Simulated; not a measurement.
Consider TaC in the rock salt structure (space group Fm-3m, No. 225; a = 4.462 Å). Axes: x, y, z lie along the cube axes.

Method: r2SCAN, without spin-orbit coupling.

Strains are applied to the cell and any free atomic positions relax; under biaxial strain the out-of-plane vector relaxes too.

One change was made to it. Results:

| quantity | base | after |
|---|---|---|
| shortest interatomic distance | 2.231 Å | 2.224 Å |
| pressure (mean of the normal stresses, compression positive) | 0.0 GPa | 1.0 GPa |
| energy relative to the base (free energy F) | 0 meV/atom | +0.2 meV/atom |

Task: Name the change that was made.
A. isotropic strain −0.52 %
B. biaxial strain +0.29 %, plane normal [001], relaxed out of plane
C. biaxial strain +2.86 %, plane normal [111], relaxed out of plane
D. uniaxial strain ε_zz = −5.92 %
E. uniaxial strain ε_yy = −0.30 %

Result: E, uniaxial strain ε_yy = −0.30 %. For comparison, the pressure in the other runs: biaxial strain +0.29 %, plane normal [001], relaxed out of plane gives -1.5 GPa; uniaxial strain ε_zz = −5.92 % gives 26.5 GPa; isotropic strain −0.52 % gives 5.5 GPa; biaxial strain +2.86 %, plane normal [111], relaxed out of plane gives -11.2 GPa.

Without a gap, meshes like the base's 18×18×18 leave anisotropic stresses uncertain by several tenths of a GPa, and small strain energies with them. Stability against distortions was not tested. The final runs are not spin-polarised. An odd electron count without spin: TaC.
